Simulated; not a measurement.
Data:

End structure of S on the 1x1 (111) surface of fcc Pd, one in a 1x1 cell, started at the site 'hollow Pd-Pd-Pd over Pd at depth 2.3 Å':

```
CELL_PARAMETERS angstrom
      2.78861     0.00000     0.00000
     -1.39431     2.41501     0.00000
      0.00000     0.00000    26.00000
ATOMIC_POSITIONS crystal
  Pd 0.33333 0.66667 0.36893
  Pd 0.66667 0.33333 0.45653
  Pd 0.00000 0.00000 0.54418
  Pd 0.33333 0.66667 0.63467
  S  0.00000 0.00000 0.70504
```

Set-up: 5 atoms, 6.8 Å thick at the start under the adsorbate (thin: gaps and levels are the slab's own); mesh 12x12x1; 0.1 eV smearing; dipole correction on; 2 atoms held, the rest relaxed; start symmetry kept, larger cells not searched; no spin, no spin-orbit, no U, no dispersion correction. At the end it is bonded to 3 Pd. In PBE this state lies 0.08 eV over the lowest of the starts that converged ('hollow Pd-Pd-Pd over Pd at depth 4.5 Å').

A negative adsorption energy means that the adsorbate is more stable on the surface than in its reference.

Q: Give the adsorption energy against ⅛ S8(g) at the level PBE run with an electronic-structure code.

A: -0.041 eV

Q: What change of the step from the bottom to the top vacuum level, against the clean slab does PBE give?

A: -0.33 eV

Q: What work function of the top face does PBE give?

A: 4.89 eV

Q: Predict the change of the work function from PBE.

A: -0.35 eV
